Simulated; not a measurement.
Consider interstitial H in CaS (Fm-3m), charge state +1. These are PBE, PAW (plane waves to 420 eV) values and carry that method's errors.

The input:

Input:
```yaml
crystal:
  lattice:
    - [11.4235889, 0.0, 0.0]
    - [0.0, 11.4235889, 0.0]
    - [0.0, 0.0, 11.4235889]
  atoms:
    - { symbol: Ca, position: [-0.0063935, 0.0008951, 0.0010173] }
    - { symbol: Ca, position: [-0.0007037, 0.0001418, 0.4996547] }
    - { symbol: Ca, position: [-0.0009137, 0.5005624, 0.0004327] }
    - { symbol: Ca, position: [-0.0003623, 0.5001511, 0.5003954] }
    - { symbol: Ca, position: [0.5039752, 0.0000826, 0.0001805] }
    - { symbol: Ca, position: [0.5002373, -0.0003934, 0.4999122] }
    - { symbol: Ca, position: [0.5005868, 0.4999354, 0.000927] }
    - { symbol: Ca, position: [0.4998983, 0.4996318, 0.5008315] }
    - { symbol: S, position: [0.2493467, -0.0012171, 0.0005541] }
    - { symbol: S, position: [0.2498315, -0.0000949, 0.5003304] }
    - { symbol: S, position: [0.2498207, 0.4983447, 0.0001967] }
    - { symbol: S, position: [0.249785, 0.499836, 0.5004257] }
    - { symbol: S, position: [0.7489282, 0.0005088, 0.0000785] }
    - { symbol: S, position: [0.7497147, -0.0004042, 0.5001228] }
    - { symbol: S, position: [0.7498111, 0.5005528, 0.000857] }
    - { symbol: S, position: [0.7497683, 0.4995536, 0.5008347] }
    - { symbol: Ca, position: [-0.0007347, 0.2511205, 0.2504695] }
    - { symbol: Ca, position: [-0.000664, 0.250661, 0.7499403] }
    - { symbol: Ca, position: [0.0000231, 0.7506587, 0.2498499] }
    - { symbol: Ca, position: [-0.0003771, 0.7500216, 0.7493967] }
    - { symbol: Ca, position: [0.4999552, 0.2503259, 0.2507158] }
    - { symbol: Ca, position: [0.4998157, 0.2502773, 0.7502786] }
    - { symbol: Ca, position: [0.5004505, 0.7497315, 0.2506572] }
    - { symbol: Ca, position: [0.500344, 0.7498247, 0.7499843] }
    - { symbol: S, position: [0.2496363, 0.2501076, 0.2491798] }
    - { symbol: S, position: [0.2496578, 0.2486438, 0.7513482] }
    - { symbol: S, position: [0.250463, 0.7586553, 0.2484012] }
    - { symbol: S, position: [0.249961, 0.7510969, 0.7500916] }
    - { symbol: S, position: [0.7495335, 0.2500115, 0.250381] }
    - { symbol: S, position: [0.7494747, 0.2497925, 0.7507611] }
    - { symbol: S, position: [0.7501196, 0.7503286, 0.2502721] }
    - { symbol: S, position: [0.7498524, 0.7502107, 0.7506345] }
    - { symbol: Ca, position: [0.2511762, -0.0007648, 0.2506949] }
    - { symbol: Ca, position: [0.249583, -0.000121, 0.7447336] }
    - { symbol: Ca, position: [0.2495799, 0.500255, 0.2510959] }
    - { symbol: Ca, position: [0.2496606, 0.4996693, 0.7494975] }
    - { symbol: Ca, position: [0.7499891, 0.0001798, 0.2506203] }
    - { symbol: Ca, position: [0.7496121, 0.0000119, 0.7495011] }
    - { symbol: Ca, position: [0.7495669, 0.5001425, 0.2510092] }
    - { symbol: Ca, position: [0.7496684, 0.4999363, 0.750718] }
    - { symbol: S, position: [0.0040422, 0.0037065, 0.2483238] }
    - { symbol: S, position: [0.0008391, 0.000355, 0.7501293] }
    - { symbol: S, position: [-0.0002531, 0.5007376, 0.250304] }
    - { symbol: S, position: [-0.0002345, 0.5003111, 0.7504663] }
    - { symbol: S, position: [0.4995213, 0.0000629, 0.2488804] }
    - { symbol: S, position: [0.4982413, 0.0000256, 0.7514759] }
    - { symbol: S, position: [0.4994298, 0.4999852, 0.2506797] }
    - { symbol: S, position: [0.499419, 0.5000514, 0.7510181] }
    - { symbol: Ca, position: [0.2494126, 0.2556989, 0.000255] }
    - { symbol: Ca, position: [0.2497003, 0.2503852, 0.5000545] }
    - { symbol: Ca, position: [0.2497774, 0.741921, -0.004413] }
    - { symbol: Ca, position: [0.2496721, 0.749408, 0.4993683] }
    - { symbol: Ca, position: [0.749584, 0.2510511, 0.0006263] }
    - { symbol: Ca, position: [0.7496951, 0.2496375, 0.500588] }
    - { symbol: Ca, position: [0.7501376, 0.7499893, 0.0005176] }
    - { symbol: Ca, position: [0.749718, 0.7494034, 0.5004405] }
    - { symbol: S, position: [0.0005522, 0.2503869, 0.0000512] }
    - { symbol: S, position: [-0.0001466, 0.2498475, 0.5002122] }
    - { symbol: S, position: [0.0040489, 0.751345, -0.0055432] }
    - { symbol: S, position: [-0.0000917, 0.7502764, 0.499686] }
    - { symbol: S, position: [0.498419, 0.2489137, 0.0005037] }
    - { symbol: S, position: [0.4995353, 0.2494526, 0.5005186] }
    - { symbol: S, position: [0.4995365, 0.7511635, 0.0002477] }
    - { symbol: S, position: [0.4995014, 0.749854, 0.500372] }
    - { symbol: H, position: [0.1804173, -0.0750533, 0.0714114] }
  symmetry: { detect: false }
basis:
  ecutwfc: 420
  ecutrho_ratio: 4
  xc_grid: 2
kpoints:
  mp_grid: { grid: [1, 1, 1] }
hamiltonian:
  xc: pbe
  dispersion: none
  pseudopotentials: { kind: paw }
total_charge: 1
scf:
  occupations: { method: fermi_dirac, width: 0.01 }
  n_extra_bands: 20
  lower_state_search: "off"
relax:
  f_tol: 0.025
  max_steps: 70
  adjacent_minimum: "off"
  escape_saddle: false
output:
  forces: true
```

Output (shortened: later set-up and iteration lines, positions, band rows, forces cut):

```
Relaxation: its limit of steps is 70 (relax.max_steps)
WARN dft: RAYON_NUM_THREADS=4 ignored (pool sized by the plan → 4); use --threads N
Pseudopotentials: kind: paw
Pseudopotential: Ca, paw, valence charge 10
Pseudopotential: S, paw, valence charge 6
Pseudopotential: H, paw, valence charge 1
Functional definition: PBE
Crystal: 65 atoms, lattice volume = 1490.760 Å³
Basis set: ecut = 420 eV, 29039 PW (Γ), exchange–correlation on 160×160×160 points (8 copies of the dense FFT grid, shifted against one another)
Bands: 276, of which v1, the nominal top of the filled ones, is band 256 counted from 1 (255 counted from 0)
Symmetry: 1 space group operations
k-points: 1
Initial density: superposition of atomic densities (neutral atoms scaled as one to the charged cell's electrons …
Initial wavefunctions: pseudopotential atomic-orbital guess
Eigensolver: davidson (1 slots, one band per worker (no LLC map))
Functional: x = pbe(κ = 0.804, μ = 0.2195149727645171), c = pbe(β = 0.06672455060314922)
SCF iter   1: F=—  HF=-87163.927372 eV  |F-HF|=—  |Δ(HF+E_count)|=         —  Δρ=2.82e-3  dr2=2.40e-1  ethr=1.77e-3  ⟨swp⟩=11.0  Hψ=1474  notcnv=0  defer=9
all-band conjugate gradients solve this SCF's bands
preconditioner: auto → Resta (q_TF=auto, 2.283 Å⁻¹)
SCF iter   2: F=—  HF=-87163.875148 eV  |F-HF|=—  |Δ(HF+E_count)|=   5.22e-2  Δρ=1.30e-3  dr2=6.58e-2  ethr=4.68e-5  ⟨swp⟩=3.0  Hψ=487  notcnv=0  defer=11
SCF iter   3: F=—  HF=-87163.854807 eV  |F-HF|=—  |Δ(HF+E_count)|=   2.03e-2  Δρ=3.34e-4  dr2=4.39e-3  ethr=1.29e-5  ⟨swp⟩=4.0  Hψ=607  notcnv=0  defer=11
SCF iter   4: F=—  HF=-87163.859463 eV  |F-HF|=—  |Δ(HF+E_count)|=   4.66e-3  Δρ=1.03e-4  dr2=2.39e-4  ethr=8.57e-7  ⟨swp⟩=3.0  Hψ=672  notcnv=0  defer=11
SCF iter   5: F=—  HF=-87163.859473 eV  |F-HF|=—  |Δ(HF+E_count)|=   9.75e-6  Δρ=2.94e-5  dr2=1.70e-5  ethr=4.67e-8  ⟨swp⟩=2.0  Hψ=489  notcnv=0  defer=11
SCF iter   6: F=-87163.859482 eV  HF=-87163.859482 eV  |F-HF|=3.74e-7  |Δ(HF+E_count)|=   9.04e-6  Δρ=6.25e-6  dr2=7.06e-7  ethr=3.05e-9  ⟨swp⟩=4.0  Hψ=831  notcnv=0
SCF 1 converged in 6 iterations: F = -87163.859482 eV  dr2 = 7.06e-7
relax step   1: F+E_penalty+E_count = -87163.85948210 eV  Δ(F+E_penalty+E_count) = +0.000e0 eV  Δτ_max = 0.0000 Å  (6 SCF iters, dr2 threshold 1.56e-5 eV, accepted)
density extrapolation: transplant  |δρ|_rms = 2.658e-2 e/Å³  SAD shift = 6.668e-2 e/Å³
SCF 2 converged in 5 iterations: F = -87164.043212 eV  dr2 = 6.99e-6
relax step   2: F+E_penalty+E_count = -87164.04321179 eV  Δ(F+E_penalty+E_count) = -1.837e-1 eV  Δτ_max = 0.1949 Å  (5 SCF iters, dr2 threshold 6.45e-5 eV, accepted)
density extrapolation: transplant  |δρ|_rms = 2.662e-2 e/Å³  SAD shift = 2.937e-2 e/Å³
SCF 3 converged in 5 iterations: F = -87164.125745 eV  dr2 = 1.44e-6
relax step   3: F+E_penalty+E_count = -87164.12574498 eV  Δ(F+E_penalty+E_count) = -8.253e-2 eV  Δτ_max = 0.0504 Å  (5 SCF iters, dr2 threshold 1.01e-5 eV, accepted)
density extrapolation: transplant  |δρ|_rms = 2.662e-2 e/Å³  SAD shift = 4.291e-3 e/Å³
SCF 4 converged in 6 iterations: F = -87164.127874 eV  dr2 = 8.55e-9
relax step   4: F+E_penalty+E_count = -87164.12787402 eV  Δ(F+E_penalty+E_count) = -2.129e-3 eV  Δτ_max = 0.0252 Å  (6 SCF iters, accepted)
density extrapolation: transplant  |δρ|_rms = 2.664e-2 e/Å³  SAD shift = 2.158e-3 e/Å³
SCF 5 converged in 5 iterations: F = -87164.128270 eV  dr2 = 3.62e-8
relax step   5: F+E_penalty+E_count = -87164.12827043 eV  Δ(F+E_penalty+E_count) = -3.964e-4 eV  Δτ_max = 0.0115 Å  (5 SCF iters, accepted)
SCF converged after 5 iterations
Stability not checked (too_few_readings)
Free energy (F): -87164.128270 eV
Harris-Foulkes:  -87164.128270 eV  (|F-HF|=4.64e-9)
Internal energy: -87164.128270 eV  (E = F + TS)
E sigma→0 (E₀):  -87164.128270 eV
Fermi energy:    7.026775 eV
--- Per-component energies (eV) ---
  E_band       = -4358.793711
  E_kinetic    = 12370.419758
  E_local      = -26490.931018  (includes V_loc(G=0)·N_el)
  E_nonlocal   = 2931.694571
  E_hartree    = 8699.028402
  E_xc         = -7552.600849
  E_vxc        = -8345.876685  (∫ρ·V_xc dr)
  E_paw        = -46677.092727  (= ΣΔE_a)
  E_vpaw       = -2222.162702  (= ΣTr[D̂ρ^β])
  E_aug_tail   = -0.001291  (compensation charges beyond the density's cutoff)
  E_ewald      = -30444.645117
  E_smearing   = -0.000000  (= −TS)
  E_closure    = 0.000000  (closes the sum)
  E_deformation_potential = 14.291643  (in the stress; not in F)
  Σ components = -87164.128270   (vs F -87164.128270, Δ=0.00e0)
  [band-id]    e_kinetic+e_local+e_nonlocal+2·e_hartree+e_vxc+e_vpaw+e_augmentation_tail = -4358.800563   (vs E_band -4358.793711, Δ=-6.85e-3)
--- Band table ---
  band table: none
--- Relaxed structure (5 steps of the walk, 5 accepted, 0 SCFs on fresh bases) ---
```
